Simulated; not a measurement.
**By hand: formation energy of ScC (rock salt, Fm-3m) from the elements**

This concerns the formation energy of ScC (rock salt, Fm-3m) from the elements. Reaction: C (graphite) + Sc (hcp) → ScC (rock salt). Negative: the products are lower in energy. The value is per atom of the solid.

ScC (rock salt, Fm-3m), 2 atoms in the cell; this is a cell from a database of computed structures that this text hasn't matched to a measured one. Conventional cell: a = 4.6379 Å, b = 4.6379 Å, c = 4.6379 Å, α = 90.00°, β = 90.00°, γ = 90.00°.

The program with PAW potentials; structures come from PBE+D3(BJ) relaxations, nuclei static, no net charge. The program runs with its default PAW set. Other levels take these structures. The lattices are those relaxed with PBE+D3(BJ), so at other levels the solids can be strained. A dispersion term (D3(BJ), or D4 for r2SCAN) was computed beside these levels and is taken off wherever the name lacks it.

Total energies of the cells in eV, at zero smearing width. They compare only within one column; the weights balance every element.

| cell | atoms | weight | PBE |
|---|---|---|---|
| ScC (rock salt) | 2 | +4 | -2387.03407 |
| C (graphite) | 4 | −1 | -1003.71719 |
| Sc (hcp) | 2 | −2 | -4271.60310 |

PBE: 4 × (-2387.03407) − (-1003.71719) − 2 × (-4271.60310) = -1.213 eV; dividing by 8 atoms gives -0.15 eV/atom.

What follows from the PBE value: A formula unit of ScC has 2 atoms, so it forms with -0.1516 × 2 = -0.303 eV, or -29.2 kJ/mol at 96.485 kJ/mol per eV.
